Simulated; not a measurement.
The parent structure is Rh in the fcc (Cu type) structure (space group Fm-3m, No. 225; a = 3.8320 Å; relaxed with 0.1 eV smearing). Axes: x, y, z lie along the cube axes.

Calculations: plane-wave PAW DFT at the PBE level (unnamed code 420 eV), no SOC.

A first run, uniaxial strain ε_zz = −2.01 %, gives secant values C11 ≈ 430 GPa and C12 ≈ 200 GPa from its stress. A second run applies biaxial strain +2.53 %, plane normal [001], relaxed out of plane.

Task: What does linear elasticity predict for −ε⊥/ε∥ in the second run, and what does the run give?

Result: Linear elasticity: 2 C12/C11 = 0.93. The run gives 0.88; any difference comes from nonlinear terms at these strains and numerical noise.

No phonon test of stability was made. The final runs are not spin-polarised. Rh lies near a magnetic instability that expansion can trigger; it was not tested.
